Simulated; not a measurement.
A 16-atom cell of (Ga,In)As started in the zinc blende structure, site fractions Ga 0.750, In 0.250, short-range order -0.11 among the nearest mixed sites of the first mixed sublattice (0 is random, a negative value favours unlike neighbours), space group Cm at the end. The mixed sublattice has 8 sites.

The mixing enthalpy is taken against the end members in the zinc blende type, relaxed in the same cell and mesh.

Levels used, each named beside its values: PBE (plane waves to 420 eV, PAW); PBE with spin-orbit coupling (plane waves to 420 eV, PAW). Geometries and values that name no level are of the first. Values not marked SOC have no spin–orbit coupling; PBE gaps are too small against experiment. Its k-point mesh 4×4×4, Fermi–Dirac width 0.01 eV.

```json
[
 {"cell": "GaAs", "energy at zero smearing (eV)": "-69118.845"},
 {"cell": "InAs", "energy at zero smearing (eV)": "-83635.726"},
 {"cell": "Ga3InAs4", "energy at zero smearing (eV)": "-72747.732"}
]
```

Question: Work out the mixing enthalpy per mixed site and the interaction parameter Ω of a regular solution.

Answer: With x = 2/8 of the second end member, ΔH = [-72747.732 − 6/8 × (-69118.845) − 2/8 × (-83635.726)] / 8 = 41.7 meV against the separate end members. Ω = ΔH / x(1 − x) = 222 meV.
